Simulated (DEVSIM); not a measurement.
System: TiN/SiO2/p-Si capacitor, at 300 K.

```
layer (left to right)  material  thickness (nm)  Na (cm⁻³)
---------------------  --------  --------------  ---------
1                          SiO2            2.50          -
2                            Si            2000       8e16
```

Metal gate on the left, work function 4.7 eV. Fixed charge at the semiconductor interface 1.1e12 cm⁻² (in units of +e); interface traps 9.1e11 cm⁻² eV⁻¹, uniform in energy, neutral level at 0.5 of the gap above the valence band.

Constants are typed, rounded textbook-type inputs, not results; the design itself was drawn at random and stands for no fabricated device. Values at 300 K; Nc and Nv go as T^1.5, mobilities as T to minus their exponent, the gap by Varshni's rule with the affinity fixed.

| parameter | SiO2 | Si |
|---|---|---|
| gap (eV) | 9 | 1.124 |
| affinity (eV) | 0.9 | 4.05 |
| permittivity | 3.9 | 11.7 |
| Nc (cm⁻³) | - | 2.86e19 |
| Nv (cm⁻³) | - | 3.1e19 |
| Varshni α (eV/K) | - | 0.000473 |
| Varshni β (K) | - | 636 |

Simulated with DEVSIM: 1D Poisson equation in equilibrium, Boltzmann statistics, complete ionisation; no quantum confinement or tunnelling. Metal contacts follow the ideal Schottky-Mott rule: no Fermi-level pinning, no interface dipoles.

Base results: flat-band voltage (V) -0.49; minimum of the low-frequency capacitance (μF/cm²) 0.209; capacitance of the dielectric stack (μF/cm²) 1.38; threshold voltage (band bending 2φF) (V) 0.52.

### Question
What follows from this one change: gate work function 4.7 → 4.4 eV?

### Answer
flat-band voltage -0.49 → -0.79 V; minimum of the low-frequency capacitance little changed (0.209 μF/cm²); capacitance of the dielectric stack little changed (1.38 μF/cm²); threshold voltage (band bending 2φF) 0.52 → 0.22 V.

### Question
What follows from this one change: SiO2 thickness 0.0025 → 0.0021 μm?

### Answer
flat-band voltage -0.49 → -0.46 V; minimum of the low-frequency capacitance 0.209 → 0.214 μF/cm²; capacitance of the dielectric stack 1.38 → 1.64 μF/cm²; threshold voltage (band bending 2φF) little changed (0.52 V).

### Question
What follows from this one change: fixed charge 1.1e+12 → 2.9e+12 cm^-2?

### Answer
flat-band voltage -0.49 → -0.70 V; minimum of the low-frequency capacitance little changed (0.209 μF/cm²); capacitance of the dielectric stack little changed (1.38 μF/cm²); threshold voltage (band bending 2φF) 0.52 → 0.31 V.
